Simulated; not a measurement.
Start from LiOsO$_{3}$ (space group R3c, No. 161; a = 5.0296 Å, c = 13.2190 Å (hexagonal axes); a cell from a computed database, its experimental status unchecked).

All numbers come from PBEsol/PAW, no spin-orbit coupling.

For the base:

```
Quantity                 Value
---------------  -------------
Space group      R3c (No. 161)
Volume per atom        9.65 Å³
```

Modification: Ba takes the place of Li on all its sites; the structure is relaxed again.

Task: How does this affect the space group and volume per atom?

Result: The space group goes from R3c (No. 161) to Pm-3m (No. 221); the volume per atom grows by 3.01 Å³, from 9.65 Å³ to 12.66 Å³.

No phonon test of stability was made. For BaOsO3 in this form, whether it has been made was not checked. Starting moments died away, wholly or in part, for the base; another magnetic solution may exist. No Hubbard U is applied, and correlation can decide whether such a compound is a metal. All final runs are without spin polarisation.
